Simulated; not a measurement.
Input and output of a self-consistent single point for GaP (R3m, 2 atoms in the cell) (unnamed code).

Method of the run: PBE (plane waves, PAW; the unnamed code).

```yaml
crystal:
  lattice:
    - [0.00000, 2.73318, 2.73318]
    - [2.73318, 0.00000, 2.73318]
    - [2.73318, 2.73318, 0.00000]
  atoms:
    - { symbol: Ga, position: [0.00528, 0.00528, 0.00528] }
    - { symbol: P, position: [0.25000, 0.25000, 0.25000] }
```

Reference input (self-consistent single point, DFT, PBE, plane waves, default PAW files): basis.ecutwfc = 420 eV; kpoints.mp_grid.grid = 8 8 8; hamiltonian.xc = pbe; hamiltonian.pseudopotentials = {kind: paw} (the program's default PAW files); scf.occupations.method = fermi_dirac; scf.occupations.width = 0.02 eV. This run's input differs from it in these lines:

Unnamed-code input:
```diff
@@ -9,3 +9,3 @@
 basis:
-  ecutwfc: 420.0 eV
+  ecutwfc: 335.0 eV
 kpoints:
```

Log, with long lists cut:

```
SCF iter   1: F=—  HF=-4539.511748 eV  |F-HF|=—  |Δ(HF+E_count)|=         —  Δρ=1.75e-3  dr2=1.40e-3  ethr=1.77e-3  ⟨swp⟩=6.4  Hψ=5660  notcnv=0
all-band conjugate gradients solve this SCF's bands
preconditioner: auto → none
SCF iter   2: F=—  HF=-4539.510737 eV  |F-HF|=—  |Δ(HF+E_count)|=   1.01e-3  Δρ=7.48e-4  dr2=1.78e-4  ethr=7.76e-6  ⟨swp⟩=2.2  Hψ=2224  notcnv=0
SCF iter   3: F=—  HF=-4539.510738 eV  |F-HF|=—  |Δ(HF+E_count)|=   7.27e-7  Δρ=4.51e-4  dr2=5.74e-5  ethr=9.86e-7  ⟨swp⟩=2.0  Hψ=1614  notcnv=0
SCF iter   4: F=—  HF=-4539.510740 eV  |F-HF|=—  |Δ(HF+E_count)|=   2.22e-6  Δρ=1.64e-4  dr2=5.76e-6  ethr=3.19e-7  ⟨swp⟩=2.0  Hψ=1416  notcnv=0
SCF iter   5: F=—  HF=-4539.510749 eV  |F-HF|=—  |Δ(HF+E_count)|=   8.87e-6  Δρ=6.98e-5  dr2=9.78e-7  ethr=3.20e-8  ⟨swp⟩=2.0  Hψ=1436  notcnv=0
SCF iter   6: F=-4539.510748 eV  HF=-4539.510748 eV  |F-HF|=1.14e-7  |Δ(HF+E_count)|=   5.73e-7  Δρ=2.29e-5  dr2=9.77e-8  ethr=5.56e-10  ⟨swp⟩=4.9  Hψ=4496  notcnv=0
SCF 1 converged in 6 iterations: F = -4539.510748 eV  dr2 = 9.77e-8
Free energy (F): -4539.510748 eV
Internal energy: -4539.510748 eV  (E = F + TS)
E sigma→0 (E₀):  -4539.510748 eV
Fermi energy:    7.819393 eV
--- Forces (eV/Å), atoms counted from 1 ---
  atom   1  Ga    -0.30962161    -0.30962161    -0.30962161
  atom   2  P      0.30962980     0.30962980     0.30962980
--- Stress (GPa, compression-positive) ---
        1.867148       0.924175       0.924175
        0.924175       1.867148       0.924175
        0.924175       0.924175       1.867148
  P = ⅓ Tr σ = 1.8671 GPa (18.671 kbar)
  The stress holds the Pulay correction. Without it, at fixed plane waves, as pw.x and ABINIT print it: P = 0.6281 GPa
```

The run converged in 6 iterations. Against the reference run the free energy goes up by 14.4 meV/atom, the pressure moves little (1.84 to 1.87 GPa), the largest force moves little (0.538 to 0.536 eV/Å) and the gap on the mesh hardly changes (1.527 to 1.529 eV).

The starting cell has typed, rounded lattice constants, without a prior relaxation at this level. Its lattice was rescaled by up to half a per cent. One atom was moved a little off its site on purpose. The unnamed code's pressure includes its estimate of the finite-basis (Pulay) stress. Without the estimate this run gives 0.63 GPa. The cutoff lies below the one recommended for these files.
